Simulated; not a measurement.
Step 2 of the relaxation of Ag interstitial in beta Si3N4, charge 0: positions (Å) and forces (eV/Å). Method: PBE, PAW (plane waves to 420 eV). 2×2×2 shifted k-points, spin-polarised from a moment of 1 μB. The relaxation began from the geometry relaxed at the charge before, with small random moves. Other starts of this defect can end lower.

```
85
Lattice="7.6637 0.0000 0.0000 0.0000 13.2739 0.0000 0.0000 0.0000 8.7798" Properties=species:S:1:pos:R:3:forces:R:3 pbc="T T T"
Si     0.2400     2.7557     0.7363    0.0470   -0.9645   -0.3141
Si     1.4038     5.4885     0.7257   -0.1810   -0.0170   -0.1306
Si     1.6071     8.1654     2.1919    0.0481    0.1175   -0.0878
Si     2.2313    11.6994     0.7420   -0.3168   -0.0465   -0.6312
Si     2.4396     1.1756     2.1962    0.7842   -0.5931   -0.0968
Si     3.6143     3.9554     2.1938    0.1012   -0.2278   -0.1890
Si     4.0482     9.3040     0.7242    0.1804    0.2855   -0.0207
Si     5.1951    12.1240     0.7232    0.4577   -0.3930   -0.1192
Si     5.4426     1.5531     2.1999   -0.5325   -0.2495   -0.3994
Si     6.0537     5.1040     0.7218    0.0376   -0.0728    0.1160
Si     6.2713     7.7816     2.1911    0.0213    0.1540   -0.1105
Si     7.4237    10.5447     2.1938    0.3954   -0.0689   -0.1132
N      0.0030     4.4450     0.7247    0.0335    0.5441    0.0453
N      0.0013     8.8264     2.1958   -0.1218   -0.1202    0.0142
N      1.0724     2.2183     2.1796   -0.7157    0.7831    0.6270
N      1.3809    11.2283     2.1871    0.3948   -0.0343    0.6375
N      1.4256     6.4287     2.1902    0.0179    0.0367    0.0322
N      2.4574     0.1822     0.7299    0.6983    0.5305   -0.2404
N      2.4496     8.6155     0.7217   -0.1221   -0.1822    0.0930
N      2.8021     4.4523     0.7227    0.1702    0.0110    0.0684
N      3.8311     2.2262     2.2007    0.0709   -0.0265   -0.0518
N      3.8348    11.0331     0.7208   -0.0449    0.1613    0.0223
N      4.8629     8.8152     2.1886   -0.0722   -0.0829    0.1876
N      5.2194     4.6474     2.1898   -0.0448    0.0937    0.0083
N      5.1835    13.0775     2.1844    0.0088    0.0880    0.5787
N      6.2371     6.8366     0.7203   -0.0119   -0.0841    0.1218
N      6.2782     2.0435     0.7377   -0.6624    0.4110   -0.4625
N      6.6084    11.0098     0.7356   -0.6402   -0.2885   -0.7247
Si     0.2218     2.7043     3.6590    0.2579   -0.3131   -0.2688
Si     1.3925     5.4790     3.6536   -0.0395   -0.1304   -0.0189
Si     1.6057     8.1672     5.1161   -0.0757    0.0911   -0.0880
Si     2.2279    11.7316     3.6579   -0.2938   -0.2038   -0.2969
Si     2.4424     1.1538     5.1111   -0.2269   -0.1592    0.0484
Si     3.6177     3.9373     5.1119   -0.0608   -0.0635    0.0999
Si     4.0478     9.3234     3.6548   -0.0456   -0.0034   -0.1626
Si     5.2150    12.1051     3.6522   -0.0676    0.0921   -0.4100
Si     5.4442     1.5241     5.1114   -0.0047    0.1041   -0.0912
Si     6.0581     5.0966     3.6550    0.0516    0.0574   -0.1373
Si     6.2722     7.7946     5.1141    0.1106    0.0166   -0.0140
Si     7.4455    10.5718     5.1105    0.1253    0.2248    0.1362
N      0.0023     4.4197     3.6471   -0.0268    0.2412    0.0294
N     -0.0018     8.8497     5.1096   -0.0060   -0.1841    0.0257
N      1.0319     2.1894     5.1122   -0.0105    0.0372    0.2409
N      1.3779    11.2875     5.1134   -0.0048   -0.0535    0.1226
N      1.4137     6.4321     5.1148   -0.0162   -0.0231   -0.0433
N      2.4057     0.1951     3.6508   -0.0461    0.1835   -0.0855
N      2.4512     8.6108     3.6532    0.0770   -0.0006    0.0625
N      2.8068     4.4499     3.6534   -0.0922    0.1347    0.1097
N      3.8322     2.2016     5.1164    0.2097    0.0499    0.0225
N      3.8300    11.0538     3.6525    0.0726   -0.0785    0.0288
N      4.8622     8.8189     5.1145   -0.0255    0.0288    0.0042
N      5.2165     4.6378     5.1112    0.0404   -0.0043    0.0908
N      5.2621    13.0595     5.1126    0.0263    0.2898   -0.2338
N      6.2401     6.8341     3.6547    0.0143   -0.1090    0.0483
N      6.2896     1.9776     3.6448    0.1890    0.0962    0.3412
N      6.6320    11.0773     3.6459   -0.1941    0.0773    0.2126
Si     0.2139     2.6969     6.5912    0.6220    0.1134   -0.3935
Si     1.3885     5.4751     6.5725    0.0625   -0.0297    0.1134
Si     1.6109     8.1600     8.0364   -0.1409    0.2853    0.0540
Si     2.2316    11.7191     6.5905   -0.1671   -0.0393   -0.6010
Si     2.4836     1.1579     8.0174   -0.8141   -0.0743    0.4652
Si     3.6188     3.9569     8.0389   -0.0980   -0.1310   -0.0285
Si     4.0465     9.3185     6.5756   -0.0074    0.1854    0.0917
Si     5.2103    12.1224     6.5603    0.1330   -0.6893    0.4448
Si     5.4400     1.5344     8.0170    0.1277    0.3262    0.6454
Si     6.0621     5.1000     6.5709   -0.0392    0.0018    0.0910
Si     6.2719     7.7818     8.0387   -0.0410    0.2687    0.0049
Si     7.4436    10.5482     7.9993    0.1614   -0.1128    1.4281
N      0.0028     4.4238     6.5729   -0.1461    0.0685    0.0057
N     -0.0021     8.8270     8.0319    0.1153   -0.1047   -0.0392
N      1.0478     2.2394     8.0431    0.7006   -0.1967   -0.0756
N      1.3951    11.2277     8.0125    0.2655   -0.1437    0.6613
N      1.4276     6.4335     8.0358   -0.0180   -0.2510    0.0413
N      2.4040     0.1813     6.5720    0.0842    0.4763    0.0236
N      2.4484     8.6135     6.5745    0.1045   -0.0188   -0.0365
N      2.8059     4.4534     6.5735    0.0896    0.0109   -0.0562
N      3.8362     2.2248     8.0269    0.3468    0.0497   -0.0042
N      3.8301    11.0545     6.5660    0.3264   -0.1492    0.0112
N      4.8598     8.8165     8.0389    0.0145   -0.1607   -0.1378
N      5.2198     4.6470     8.0402    0.0165    0.0753   -0.1722
N      5.2001    13.0758     8.0176   -0.2346   -0.0115   -0.0277
N      6.2423     6.8365     6.5741   -0.0191   -0.1270   -0.0659
N      6.3076     1.9774     6.5679   -0.6100   -0.1937    0.0373
N      6.6408    11.0743     6.5963   -0.7051    0.4111   -1.1043
Ag     0.0103    -0.0072     0.6900   -0.0680   -0.0001   -0.0101
```

The cell's energy here lies 0.29 eV above the relaxed end, reached after 6 steps.
